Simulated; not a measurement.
Given:

```xyz
9
Lattice="3.4991 0.0000 0.0000 1.7496 3.0303 0.0000 0.0000 0.0000 32.3314" Properties=species:S:1:pos:R:3 pbc="T T T"
Te     1.7496     1.0101     7.4964
Mo     3.4991     2.0202     9.3131
Te     1.7496     1.0101    11.1319
Te     3.4991     2.0202    14.3494
Mo     1.7496     1.0101    16.1657
Te     3.4991     2.0202    17.9819
Te     1.7496     1.0101    21.1995
Mo     3.4991     2.0202    23.0182
Te     1.7496     1.0101    24.8349
```

No spin polarisation.

Computed with PBE-D3(BJ) (PAW; 420 eV plane waves; no SOC), earlier PAW set. Γ-centred 11×11×1 mesh, Fermi–Dirac width 0.05 eV. The cell is a slab with vacuum along z.

Task: What is the computed hole mass (in plane)?

Result: 1.6 mₑ (at Γ).

Task: What is the computed layer's space group (with vacuum)?

Result: P-6m2 (No. 187).

Task: Predict the valence-band top at Γ (three highest levels, from the VBM).

Result: 0.00, -0.07, -0.96 eV.

Task: What is the computed band gap?

Result: 0.72 eV.

Spin-orbit coupling, missing from the scalar runs, can matter with Te. Effective masses come from finite differences of ±0.01 Å⁻¹. Stability against distortions was not tested. The cell was made from MoTe$_{2}$ in the 2H-MoS2 type structure (space group P6_3/mmc, No. 194; layered, stacked along the Cartesian z axis) by this change: a free-standing slab of 3 layers (9 atoms, 3 a layer) is cut normal to the stacking axis, with 15 Å of vacuum and the in-plane cell relaxed. The program warned that a D3 coordination switch lies within reach, so dispersion energies are less smooth here.
